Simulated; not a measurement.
Effective masses and thermopower of AlN under load (space group F-43m)

Data:

```
AlN
1.0
    0.00000     2.22521     2.22521
    2.22521     0.00000     2.22521
    2.22521     2.22521     0.00000
Al N
1 1
Direct
  0.00000   0.00000   0.00000
  0.25000   0.25000   0.25000
```

All values below come from PBE with spin-orbit coupling, rigid bands (plane waves, PAW). Condition of this run: hydrostatic pressure of -9 GPa (compression positive) (the target of the relaxation). How the cell was made: cell and atoms relaxed with PBEsol, then loaded as said.

The band gap is 3.29 eV. The electron conductivity mass (300 K, dilute) is 0.39 mₑ. The hole conductivity mass (300 K, dilute) is 1.47 mₑ. The effective density of states N_c (300 K) is 1.9e19 cm⁻³, the effective density of states N_v (300 K) comes out as 4.5e20 cm⁻³ and the density-of-states mass, electrons is 0.83 mₑ. The density-of-states mass, holes is 6.9 mₑ and the Seebeck coefficient, n-type 1e19 cm⁻³, 300 K is -272 μV/K. The best n-type power factor at 300 K for τ = 10 fs (best axis; densities from 1e16 to 1e21 cm⁻³ tried, whether or not they can be reached) is 7.8 μW/(cm·K²) at 1e20 cm⁻³ and the Seebeck coefficient, p-type 1e19 cm⁻³, 300 K is 541 μV/K.

Rigid bands; masses and Seebeck coefficients take one relaxation time τ for all states and one kind of carrier; polarons and phonon drag are left out. Geometry: cell and atoms relaxed with PBEsol.

AlN under load (space group F-43m) is not the form stable at room temperature and pressure; it is a metastable, high-pressure, high- or low-temperature or hypothetical form.
